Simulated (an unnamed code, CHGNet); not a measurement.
For L1₀ (CuAu-type) FePd, the machine-learned potential CHGNet-r²SCAN (trained on r²SCAN data) gives:

- equilibrium lattice constant a = 2.714 Å
- lattice parameter c = 3.728 Å

Task: What does r²SCAN (plane waves, PAW; the unnamed code) give for the same quantities?

Result: 
- lattice constant a: 2.707 Å (drops by 0.3 %)
- lattice parameter c: 3.739 Å (rises by 0.3 %)

Changes are worked out from the printed values.

Unless a cell is named, each level is at its own relaxed cell (CHGNet-r²SCAN 13.73, r²SCAN 13.70 Å³/atom).

Spin-polarised runs: r²SCAN (parallel moments).

The unnamed code's density-functional and Hartree–Fock values are scalar-relativistic unless marked +SOC, with PAW data made under PBE.
